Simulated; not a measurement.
Carrier properties of BN (R3m)

Data:

```
CELL_PARAMETERS angstrom
     -0.03345     1.77328     1.77328
      1.77328    -0.03345     1.77328
      1.77328     1.77328    -0.03345
ATOMIC_POSITIONS crystal
  B  0.99955 0.99955 0.99955
  N  0.25045 0.25045 0.25045
```

Level of theory: PBE, rigid bands (plane waves, PAW, scalar-relativistic). Condition of this run: uniaxial stress along [111] of 27 GPa (compression positive) (the target of the relaxation). How the cell was made: cell and atoms relaxed with PBEsol, then loaded as said.

band gap: 4.36 eV
electron conductivity mass (300 K, dilute): 0.39 mₑ
hole conductivity mass (300 K, dilute): 0.64 mₑ
effective density of states N_c (300 K): 2.2e19 cm⁻³
effective density of states N_v (300 K): 1.9e19 cm⁻³
density-of-states mass, electrons: 0.90 mₑ
density-of-states mass, holes: 0.82 mₑ
Seebeck coefficient, n-type 1e19 cm⁻³, 300 K: -285 μV/K
best n-type power factor at 300 K for τ = 10 fs (best axis; densities from 1e16 to 1e21 cm⁻³ tried, whether or not they can be reached): 9.2 μW/(cm·K²) at 1e20 cm⁻³
Seebeck coefficient, p-type 1e19 cm⁻³, 300 K: 286 μV/K

Rigid bands; masses and Seebeck coefficients take one relaxation time τ for all states and one kind of carrier; polarons and phonon drag are left out. Spin-orbit coupling is left out. Geometry: cell and atoms relaxed with PBEsol.
